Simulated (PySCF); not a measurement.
PySCF 2.14.0, WB97X/def2-svp, df: B(H)2(Me)(HNMe2) (BC.CNC), 17 atoms. The geometry is a generated start, not checked to be a minimum at this level.

```
Property                      Result
-------------------  ---------------
task                          energy
method                         wb97x
basis                       def2-svp
two-electron scheme  density fitting
mol.max_memory               3000 MB
mf.max_cycle                     100
mf.DIIS              CDIIS (default)
mf.conv_tol          1e-09 (default)
mf.grids.level           3 (default)
basis functions                  130
grid points                   188000
```

```xyz
17

B     -0.3880    -0.6560    -0.8781
H      0.5814    -1.3108    -1.1110
H     -1.3694    -1.3194    -0.7193
C     -0.6368     0.5531    -1.9329
H     -1.3393     1.2976    -1.5558
H     -1.0683     0.1620    -2.8503
H      0.2707     1.0813    -2.2233
C      1.0707     0.8831     0.6228
N     -0.1160     0.0369     0.6032
C     -0.0633    -0.9584     1.6667
H      1.2311     1.3271     1.6098
H      1.9349     0.2771     0.3584
H      0.9677     1.6731    -0.1144
H     -0.9372     0.6217     0.7403
H      0.0229    -0.4924     2.6531
H      0.7985    -1.6029     1.4989
H     -0.9595    -1.5731     1.6320
```

With the defaults (mf.diis = true, mf.level_shift = 0, mf.init_guess = minao, mf.diis_space = 8) it converges in 11 Fock builds. One run each on 2 threads, 1 BLAS thread, with these changes:
- mf.init_guess = 1e
- mf.diis_space = 5
- mf.diis_space = 12
- mf.diis_space = 3
- mf.init_guess = huckel
- mf.diis = false
- mf.init_guess = sap
- mf.level_shift = 0.1 Hartree
- mf.init_guess = atom

**Question.** Which runs fail or end elsewhere than the default run?

**Answer.** No convergence: mf.diis = false (the run ends without SCF convergence in 100 cycles). The rest reach the solution of the defaults.

```tsv
setting	Fock builds	end
the defaults	11	same solution
mf.diis_space = 5	11	same solution
mf.diis_space = 12	11	same solution
mf.level_shift = 0.1 Hartree	12	same solution
mf.init_guess = atom	12	same solution
mf.init_guess = huckel	12	same solution
mf.diis_space = 3	13	same solution
mf.init_guess = sap	14	same solution
mf.init_guess = 1e	18	same solution
mf.diis = false	101	no convergence
```
